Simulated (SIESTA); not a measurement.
## Relaxation of the atoms of ScZn (Pm-3m, 2 atoms in the cell) at several settings

```
CELL_PARAMETERS angstrom
      3.35000     0.00000     0.00000
      0.00000     3.35000     0.00000
      0.00000     0.00000     3.35000
ATOMIC_POSITIONS crystal
  Zn 0.50000 0.50000 0.50000
  Sc 0.00000 0.00000 0.00000
```

Base: GGA PBEsol, numerical atomic orbitals DZP, PseudoDojo PBEsol standard norm-conserving potentials (rewritten from UPF to PSML) in SIESTA. Its settings: XC.functional = GGA; XC.authors = PBEsol; potentials = PseudoDojo PBEsol standard; PAO.BasisSize = DZP; PAO.EnergyShift = 0.01 Ry; MeshCutoff = 300 Ry; kgrid.MonkhorstPack = 8 8 8 shifted by 0.5 0.5 0.5; OccupationFunction = FD; ElectronicTemperature = 1160.45 K; MaxSCFIterations = 150; SCF.Mixer.Method = Pulay; SCF.Mixer.Weight = 0.2; SCF.Mixer.History = 6; SCF.DM.Tolerance = 1.0E-05. Starting volume 18.80 Å³ per atom.

Each line gives the change from the base single point and the result:

- atoms moved at random; MD.TypeOfRun: default → CG; MD.Steps: default → 40; MD.MaxForceTol: default → 0.03 eV/Ang: pressure -5.13 GPa; largest force (vector length) 0.034 eV/Å; relaxation steps 3; free energy against the base single point 0.0 meV/atom.
- atoms moved at random; SCF.DM.Tolerance: 1.0E-05 → default; SCF.DM.Converge: default → false; SCF.H.Converge: default → false; SCF.FreeE.Converge: default → true; SCF.FreeE.Tolerance: default → 1.0E-03 eV; MD.TypeOfRun: default → CG; MD.Steps: default → 40; MD.MaxForceTol: default → 0.03 eV/Ang: pressure -5.14 GPa; largest force (vector length) 0.022 eV/Å; relaxation steps 5; free energy against the base single point 0.0 meV/atom.

The starting cell comes from a database of published, mostly measured structures (it also holds non-ambient and calculated ones), without a prior relaxation at this level. Values carry the incompleteness of an atom-centred basis.

Left out of this page: 1 run of the series outside the window shown, repeating another row's setting, or not comparable.
